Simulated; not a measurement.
Base system: WSi₂ (space group I4/mmm, No. 139; a = 3.229 Å, c = 7.870 Å; relaxed with 0.1 eV smearing). Axes: x, y, z lie along a, b, c of the conventional cell.

Computed with PBE (PAW; 420 eV plane waves; no SOC).

For the base:

The shortest interatomic distance is 2.605 Å.

One thing is altered: uniaxial strain ε_xx = +1.50 %, all other strain components held at zero, atoms relaxed at fixed cell.

**Question.** Estimate the effect on the stress, shortest interatomic distance and energy relative to the base.

**Answer.** The stress (xx, yy, zz, yz, xz, xy; compression positive) amounts to (-5.9, -1.7, -1.3, 0.0, 0.0, 0.0) GPa; the shortest interatomic distance drops by 0.0034 Å, from 2.605 Å to 2.601 Å; the energy rises by 3.9 meV/atom.

Stability against distortions was not tested. The final runs are not spin-polarised.
